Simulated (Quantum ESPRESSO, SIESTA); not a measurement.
A Quantum ESPRESSO input for a self-consistent single point of a sheet of TiS2 (3 atoms in the cell) (DFT, PBE, plane waves, PseudoDojo standard norm-conserving (PBE) pseudopotentials):

```fortran
&CONTROL
 calculation = 'scf'
 prefix = 'pwscf'
 outdir = './tmp'
 pseudo_dir = './'
 tprnfor = .true.
 tstress = .true.
/
&SYSTEM
 ibrav = 0
 nat = 3
 ntyp = 2
 ecutwfc = 85
 occupations = 'smearing'
 smearing = 'gauss'
 degauss = 0.0099958
/
&ELECTRONS
 conv_thr = 1.0d-9
 mixing_beta = 0.3
/
ATOMIC_SPECIES
Ti    47.8670  Ti.upf
S     32.0600  S.upf
ATOMIC_POSITIONS {crystal}
Ti   -0.002464000   -0.004270000    0.502250000
S     0.333801000    0.660608000    0.582272000
S     0.668663000    0.343663000    0.415479000
K_POINTS {automatic}
8 8 1  0 0 0
CELL_PARAMETERS {angstrom}
   3.423749000     0.000000000     0.000000000
  -1.711874000     2.965053000     0.000000000
   0.000000000     0.000000000    16.783707000
```

Question: Write the same calculation as an input for SIESTA.

Answer: One input that does it (others would too):

```
# files in the folder: Ti.psml S.psml (PseudoDojo PBE standard)
SystemName  TiS2
SystemLabel TiS2

NumberOfAtoms                3
NumberOfSpecies              2
%block ChemicalSpeciesLabel
  1 22 Ti
  2 16 S
%endblock ChemicalSpeciesLabel
LatticeConstant              1.0 Ang
%block LatticeVectors
     3.423749000    0.000000000    0.000000000
    -1.711874000    2.965053000    0.000000000
     0.000000000    0.000000000   16.783707000
%endblock LatticeVectors
AtomicCoordinatesFormat      Ang
%block AtomicCoordinatesAndAtomicSpecies
    -0.001126416   -0.012660776    8.429616841  1
     0.011973181    1.958737732    9.772682642  2
     1.701026523    1.018979009    6.973277801  2
%endblock AtomicCoordinatesAndAtomicSpecies

XC.functional                GGA
XC.authors                   PBE
PAO.BasisSize                DZP
PAO.EnergyShift              0.01 Ry
MeshCutoff                   350 Ry
%block kgrid.MonkhorstPack
    8   0   0  0.0
    0   8   0  0.0
    0   0   1  0.0
%endblock kgrid.MonkhorstPack
OccupationFunction           MP
OccupationMPOrder            0
ElectronicTemperature        1578.21 K

MaxSCFIterations             150
SCF.Mixer.Method             Pulay
SCF.Mixer.Weight             0.2
SCF.Mixer.History            8
SCF.DM.Tolerance             1.0E-04
Diag.ParallelOverK           true
WriteForces                  true
```

The basis settings do not carry over; the potentials do, in another file format. This input uses DFT, GGA PBE, numerical atomic orbitals DZP, PseudoDojo PBE standard norm-conserving potentials (rewritten from UPF to PSML).

The starting cell was generated: these elements placed on a structure prototype, without a prior relaxation; it need not be a known phase or ordering of this composition. Its atoms were displaced at random.
